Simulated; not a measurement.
Take Sc in the hcp (Mg type) structure (space group P6_3/mmc, No. 194; a = 3.275 Å, c = 5.105 Å; relaxed with 0.1 eV smearing) as the base. Axes: x lies along a and z along c of the hexagonal cell.

The values are results of PBEsol/PAW, spin-orbit coupling left out, not measurements.

Strains are applied to the cell and any free atomic positions relax; under biaxial strain the out-of-plane vector relaxes too.

One change was made to it. Results:

```csv
quantity,base,after
"pressure (mean of the normal stresses, compression positive)",0.0 GPa,2.2 GPa
volume per atom,23.71 Å³,22.90 Å³
```

Question: What was done to the base?
A. biaxial strain −2.50 %, plane normal [001], relaxed out of plane
B. biaxial strain +3.00 %, plane normal [001], relaxed out of plane
C. biaxial strain −1.00 %, plane normal [001], relaxed out of plane

Answer: A, biaxial strain −2.50 %, plane normal [001], relaxed out of plane. For comparison, the pressure in the other runs: biaxial strain +3.00 %, plane normal [001], relaxed out of plane gives -2.3 GPa; biaxial strain −1.00 %, plane normal [001], relaxed out of plane gives 0.9 GPa.

Whether these cells are dynamically stable was not tested. The final runs are not spin-polarised.
